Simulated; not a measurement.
Ag2O: strain along the normal

Ag2O (cuprite, Pn-3m, 17.378 Å³/atom at rest) under an equal strain ε in the (111) plane with the normal axis free, as in a coherent film. PBEsol in a plane-wave DFT program (PAW, default set), 420 eV, 7×7×7 Γ-centred mesh, Fermi-Dirac smearing 0.05 eV; ions are relaxed within the symmetry of each cell.

Here s stands for strain and y for normal strain.

```
strain (%)  normal strain (%)
----------  -----------------
-2.50                       ?
-1.00                    2.07
-0.50                    1.04
0.00                     0.00
0.50                    -1.06
1.00                    -2.12
```

Fit y against s with a straight line, and predict the withheld value at s = -2.50.

Means: s 0, y -0.014. About the means, the sum of products is -5.2400 and the sum of squares of s is 2.5000; the slope is their ratio. Least squares gives y = -0.014 - 2.0960·s. Residuals (row less fit): -0.012, 0.006, 0.014, 0.002, -0.010; standard error 0.013 (degrees of freedom: 3). The slope, -2.10 ± 0.01, is the elastic response of the normal axis. It is steeper than -2, the value at constant volume, so the volume shrinks as the plane is stretched. In a cubic crystal this means a negative shear constant C44: at this level and mesh the unstrained cubic cell is held by its symmetry and unstable to shear. At the withheld row, y = -0.014 - 2.0960 × (-2.5) = 5.226%. The calculation gives 5.07%, 0.156% below the prediction (2.2 % of the range of y with this row included). The row lies outside the fitted rows, so this is an extrapolation. From the scatter of the fitted rows alone, a prediction at this place has a standard error of 0.024%, so the miss is 6.5 times that.

One order more, fitted to all 11 runs of the series, follows each within 0.02, so the miss is the next term of a smooth law. This level leaves no gap over 0.05 eV at strain -0.50, 0.00, 0.50, 1.00, where the mesh may be coarse. The primitive cell can neither tilt nor turn polar against its symmetry, as such crystals can under strain. Rows are the converged runs of the series near zero and its far end; series whose fitted rows scatter by over a few per cent of the range, as at a crossing or softening among them, aren't shown in this form. Most that stay on the fit to the last digits aren't either.
